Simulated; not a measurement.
Gd, response to strain

Take Gd in the hcp (Mg type) structure (space group P6_3/mmc, No. 194; ferromagnetic; relaxed with 0.1 eV smearing) as the base.

```
CELL_PARAMETERS angstrom
      3.65534     0.00000     0.00000
     -1.82767     3.16561     0.00000
      0.00000     0.00000     5.84810
ATOMIC_POSITIONS crystal
  Gd 0.33333 0.66667 0.75000
  Gd 0.66667 0.33333 0.25000
```

Cartesian axes are those of the cell as printed.

Strains are applied to the cell and any free atomic positions relax; under biaxial strain the out-of-plane vector relaxes too; under stress the whole cell relaxes.

The values are results of PBE/PAW, scalar-relativistic without spin-orbit coupling, earlier PAW set, not measurements.

Notes on the quantities. pressure: mean of the normal stresses, compression positive; energy relative to the base: free energy F.

```json
[
 {"change": "base", "pressure": "0.0 GPa", "energy relative to the base": "0 meV/atom", "volume per atom": "33.84 Å³", "largest site moment": "7.32 μB"},
 {"change": "biaxial strain +3.31 %, plane normal [001], relaxed out of plane", "pressure": "-1.5 GPa", "energy relative to the base": "–", "volume per atom": "35.66 Å³", "largest site moment": "7.30 μB"},
 {"change": "biaxial strain +3.98 %, plane normal [001], relaxed out of plane", "pressure": "-1.8 GPa", "energy relative to the base": "–", "volume per atom": "36.03 Å³", "largest site moment": "7.30 μB"},
 {"change": "isotropic strain +0.34 %", "pressure": "-0.3 GPa", "energy relative to the base": "+0.3 meV/atom", "volume per atom": "34.18 Å³", "largest site moment": "7.32 μB"},
 {"change": "uniaxial strain ε_xx = −4.58 %", "pressure": "1.6 GPa", "energy relative to the base": "+15 meV/atom", "volume per atom": "32.29 Å³", "largest site moment": "7.29 μB"},
 {"change": "uniaxial strain ε_xx = +0.91 %", "pressure": "-0.3 GPa", "energy relative to the base": "+0.5 meV/atom", "volume per atom": "34.14 Å³", "largest site moment": "7.32 μB"},
 {"change": "uniaxial strain ε_zz = +3.15 %", "pressure": "-0.9 GPa", "energy relative to the base": "+6.7 meV/atom", "volume per atom": "34.90 Å³", "largest site moment": "7.34 μB"},
 {"change": "tensor shear ε_yz = +2.39 %", "pressure": "0.0 GPa", "energy relative to the base": "+5.1 meV/atom", "volume per atom": "33.82 Å³", "largest site moment": "7.30 μB"},
 {"change": "uniaxial stress, 0.5 GPa tension along x", "pressure": "–", "energy relative to the base": "+0.5 meV/atom", "volume per atom": "34.02 Å³", "largest site moment": "7.32 μB"}
]
```

The magnetic state is the one reached from the starting moments; the real material's order can differ, and small cells can't hold many antiferromagnetic ones. The state of the 4f shell was not checked for lower solutions. Stability under load was not tested beyond the relaxation.
